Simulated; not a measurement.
Start of a relaxation of fluorite-type CoSi2 (1 1 1) on wurtzite ZnO (0 0 1) (film strained to the substrate, faces as cut), prepared with a machine-learned potential:

```yaml
crystal:
  lattice:
    - [6.55898, 0.00000, 0.02006]
    - [3.27949, 5.68024, 0.00136]
    - [-0.05289, 0.19411, 26.11425]
  atoms:
    - { symbol: Zn, position: [0.09885, 0.66548, 0.03517] }
    - { symbol: Zn, position: [0.24658, 0.06015, 0.02854] }
    - { symbol: Zn, position: [0.72341, 0.64092, 0.02803] }
    - { symbol: Zn, position: [0.64805, 0.23286, 0.02773] }
    - { symbol: Zn, position: [0.34378, 0.31551, 0.13188] }
    - { symbol: Zn, position: [0.34760, 0.81125, 0.13253] }
    - { symbol: Zn, position: [0.85243, 0.31751, 0.13123] }
    - { symbol: Zn, position: [0.83297, 0.83155, 0.13328] }
    - { symbol: O, position: [0.16878, 0.65367, 0.11059] }
    - { symbol: O, position: [0.18618, 0.14171, 0.10670] }
    - { symbol: O, position: [0.68011, 0.65297, 0.10846] }
    - { symbol: O, position: [0.67451, 0.16331, 0.10691] }
    - { symbol: O, position: [0.34453, 0.31872, 0.20881] }
    - { symbol: O, position: [0.34559, 0.81694, 0.20928] }
    - { symbol: O, position: [0.84722, 0.31817, 0.20830] }
    - { symbol: O, position: [0.84249, 0.82165, 0.20975] }
    - { symbol: Zn, position: [0.17734, 0.65124, 0.23503] }
    - { symbol: Zn, position: [0.17979, 0.15011, 0.23483] }
    - { symbol: Zn, position: [0.67936, 0.65009, 0.23495] }
    - { symbol: Zn, position: [0.67765, 0.15493, 0.23498] }
    - { symbol: Zn, position: [0.34422, 0.31688, 0.33741] }
    - { symbol: Zn, position: [0.34446, 0.81771, 0.33725] }
    - { symbol: Zn, position: [0.84466, 0.31713, 0.33732] }
    - { symbol: Zn, position: [0.84338, 0.81785, 0.33708] }
    - { symbol: O, position: [0.17734, 0.65120, 0.31133] }
    - { symbol: O, position: [0.17744, 0.15134, 0.31100] }
    - { symbol: O, position: [0.67744, 0.65083, 0.31111] }
    - { symbol: O, position: [0.67701, 0.15208, 0.31113] }
    - { symbol: O, position: [0.34348, 0.31431, 0.41356] }
    - { symbol: O, position: [0.34307, 0.81836, 0.41343] }
    - { symbol: O, position: [0.84230, 0.31560, 0.41334] }
    - { symbol: O, position: [0.84206, 0.81538, 0.41324] }
    - { symbol: Zn, position: [0.17707, 0.64901, 0.43798] }
    - { symbol: Zn, position: [0.17393, 0.15038, 0.44007] }
    - { symbol: Zn, position: [0.67677, 0.64709, 0.43967] }
    - { symbol: Zn, position: [0.67759, 0.14762, 0.43960] }
    - { symbol: Zn, position: [0.34123, 0.31413, 0.53996] }
    - { symbol: Zn, position: [0.34035, 0.81572, 0.54090] }
    - { symbol: Zn, position: [0.83657, 0.31271, 0.54541] }
    - { symbol: Zn, position: [0.84613, 0.80726, 0.54069] }
    - { symbol: O, position: [0.17880, 0.64716, 0.51370] }
    - { symbol: O, position: [0.16493, 0.15510, 0.51641] }
    - { symbol: O, position: [0.67601, 0.64143, 0.51573] }
    - { symbol: O, position: [0.67829, 0.14274, 0.51565] }
    - { symbol: O, position: [0.36851, 0.31284, 0.61378] }
    - { symbol: O, position: [0.33784, 0.84089, 0.61360] }
    - { symbol: O, position: [0.79154, 0.30943, 0.62170] }
    - { symbol: O, position: [0.87021, 0.77773, 0.61342] }
    - { symbol: Co, position: [0.30379, 0.62957, 0.69851] }
    - { symbol: Co, position: [0.96491, 0.30733, 0.69394] }
    - { symbol: Co, position: [0.62511, 0.98533, 0.69836] }
    - { symbol: Co, position: [0.28210, 0.30785, 0.81918] }
    - { symbol: Co, position: [0.95865, 0.96935, 0.81637] }
    - { symbol: Co, position: [0.62985, 0.63609, 0.81654] }
    - { symbol: Co, position: [0.29318, 0.97168, 0.93459] }
    - { symbol: Co, position: [0.95577, 0.64048, 0.94097] }
    - { symbol: Co, position: [0.62918, 0.30297, 0.93359] }
    - { symbol: Si, position: [0.29811, 0.96238, 0.66901] }
    - { symbol: Si, position: [0.95325, 0.65371, 0.66891] }
    - { symbol: Si, position: [0.56938, 0.30823, 0.65131] }
    - { symbol: Si, position: [0.28417, 0.30667, 0.73140] }
    - { symbol: Si, position: [0.96196, 0.97107, 0.72711] }
    - { symbol: Si, position: [0.62735, 0.64109, 0.72744] }
    - { symbol: Si, position: [0.29165, 0.63674, 0.78545] }
    - { symbol: Si, position: [0.95640, 0.30564, 0.78291] }
    - { symbol: Si, position: [0.62239, 0.97486, 0.78521] }
    - { symbol: Si, position: [0.28891, 0.97208, 0.84516] }
    - { symbol: Si, position: [0.95623, 0.63955, 0.84767] }
    - { symbol: Si, position: [0.62507, 0.30295, 0.84516] }
    - { symbol: Si, position: [0.28758, 0.30752, 0.90574] }
    - { symbol: Si, position: [0.95877, 0.97004, 0.90523] }
    - { symbol: Si, position: [0.62399, 0.63930, 0.90388] }
    - { symbol: Si, position: [0.30382, 0.63533, 0.95870] }
    - { symbol: Si, position: [0.95471, 0.30400, 0.96331] }
    - { symbol: Si, position: [0.61935, 0.97406, 0.96339] }
```

Calculation: PBE (plane waves to 420 eV, PAW). Spin–orbit coupling is left out; the runs are not spin-polarised. Its k-point mesh 5×5×1, Fermi–Dirac width 0.05 eV.

Held fixed: cell quantities a, b, gamma; free forces relaxed under 0.04 eV/Å.

Problem. What does it relax into, and how much energy is released?

Solution. The energy falls by 0.999 eV, and the end has space group P1.

```yaml
crystal:
  lattice:
    - [6.55777, 0.00029, 0.12730]
    - [3.27904, 5.68035, 0.04171]
    - [0.37470, 0.13280, 25.91157]
  atoms:
    - { symbol: Zn, position: [0.23336, 0.64612, 0.04289] }
    - { symbol: Zn, position: [0.23903, 0.08167, 0.02777] }
    - { symbol: Zn, position: [0.79730, 0.64600, 0.02783] }
    - { symbol: Zn, position: [0.66905, 0.21097, 0.02746] }
    - { symbol: Zn, position: [0.38349, 0.30244, 0.13356] }
    - { symbol: Zn, position: [0.39895, 0.81160, 0.13357] }
    - { symbol: Zn, position: [0.88635, 0.31311, 0.13019] }
    - { symbol: Zn, position: [0.87302, 0.82817, 0.13354] }
    - { symbol: O, position: [0.22014, 0.64781, 0.11560] }
    - { symbol: O, position: [0.22397, 0.13825, 0.10281] }
    - { symbol: O, position: [0.73132, 0.64736, 0.10287] }
    - { symbol: O, position: [0.71376, 0.15605, 0.10264] }
    - { symbol: O, position: [0.37434, 0.31024, 0.20953] }
    - { symbol: O, position: [0.37788, 0.81329, 0.20949] }
    - { symbol: O, position: [0.87535, 0.31281, 0.20711] }
    - { symbol: O, position: [0.87138, 0.81743, 0.20953] }
    - { symbol: Zn, position: [0.20480, 0.64653, 0.23423] }
    - { symbol: Zn, position: [0.20227, 0.14609, 0.23572] }
    - { symbol: Zn, position: [0.70770, 0.64390, 0.23520] }
    - { symbol: Zn, position: [0.70368, 0.14998, 0.23579] }
    - { symbol: Zn, position: [0.35598, 0.31367, 0.33819] }
    - { symbol: Zn, position: [0.35797, 0.81176, 0.33753] }
    - { symbol: Zn, position: [0.85679, 0.31396, 0.33816] }
    - { symbol: Zn, position: [0.85745, 0.81175, 0.33710] }
    - { symbol: O, position: [0.19439, 0.64583, 0.31129] }
    - { symbol: O, position: [0.19318, 0.14643, 0.31221] }
    - { symbol: O, position: [0.69427, 0.64524, 0.31156] }
    - { symbol: O, position: [0.69334, 0.14748, 0.31231] }
    - { symbol: O, position: [0.34590, 0.31266, 0.41529] }
    - { symbol: O, position: [0.34773, 0.81236, 0.41436] }
    - { symbol: O, position: [0.84565, 0.31509, 0.41471] }
    - { symbol: O, position: [0.84528, 0.80955, 0.41375] }
    - { symbol: Zn, position: [0.17341, 0.65024, 0.43966] }
    - { symbol: Zn, position: [0.17451, 0.14412, 0.44029] }
    - { symbol: Zn, position: [0.67491, 0.64632, 0.44206] }
    - { symbol: Zn, position: [0.68131, 0.14186, 0.43900] }
    - { symbol: Zn, position: [0.33301, 0.31222, 0.53387] }
    - { symbol: Zn, position: [0.32532, 0.81224, 0.54552] }
    - { symbol: Zn, position: [0.82911, 0.31055, 0.54452] }
    - { symbol: Zn, position: [0.82771, 0.81186, 0.54515] }
    - { symbol: O, position: [0.16010, 0.65430, 0.51632] }
    - { symbol: O, position: [0.16194, 0.14431, 0.51751] }
    - { symbol: O, position: [0.66246, 0.64573, 0.51932] }
    - { symbol: O, position: [0.67785, 0.13676, 0.51533] }
    - { symbol: O, position: [0.35584, 0.31852, 0.60711] }
    - { symbol: O, position: [0.29963, 0.82683, 0.62212] }
    - { symbol: O, position: [0.77850, 0.31050, 0.62151] }
    - { symbol: O, position: [0.81433, 0.80079, 0.62199] }
    - { symbol: Co, position: [0.29119, 0.63285, 0.69695] }
    - { symbol: Co, position: [0.93085, 0.31240, 0.69264] }
    - { symbol: Co, position: [0.61143, 0.99180, 0.69680] }
    - { symbol: Co, position: [0.26342, 0.31176, 0.81506] }
    - { symbol: Co, position: [0.93637, 0.97653, 0.81533] }
    - { symbol: Co, position: [0.60128, 0.64624, 0.81531] }
    - { symbol: Co, position: [0.25106, 0.98095, 0.93558] }
    - { symbol: Co, position: [0.91455, 0.64411, 0.93565] }
    - { symbol: Co, position: [0.58791, 0.30740, 0.93439] }
    - { symbol: Si, position: [0.28175, 0.98709, 0.67104] }
    - { symbol: Si, position: [0.95691, 0.63777, 0.67073] }
    - { symbol: Si, position: [0.54462, 0.31216, 0.64612] }
    - { symbol: Si, position: [0.26824, 0.31238, 0.72671] }
    - { symbol: Si, position: [0.95111, 0.96921, 0.72699] }
    - { symbol: Si, position: [0.60866, 0.65489, 0.72691] }
    - { symbol: Si, position: [0.27378, 0.64118, 0.78528] }
    - { symbol: Si, position: [0.93498, 0.31175, 0.78315] }
    - { symbol: Si, position: [0.60320, 0.98230, 0.78516] }
    - { symbol: Si, position: [0.26336, 0.97805, 0.84566] }
    - { symbol: Si, position: [0.92922, 0.64505, 0.84570] }
    - { symbol: Si, position: [0.59680, 0.31086, 0.84494] }
    - { symbol: Si, position: [0.25439, 0.31140, 0.90402] }
    - { symbol: Si, position: [0.92325, 0.97678, 0.90406] }
    - { symbol: Si, position: [0.58863, 0.64481, 0.90404] }
    - { symbol: Si, position: [0.24948, 0.64311, 0.95532] }
    - { symbol: Si, position: [0.91322, 0.31069, 0.96165] }
    - { symbol: Si, position: [0.58078, 0.97824, 0.96121] }
```
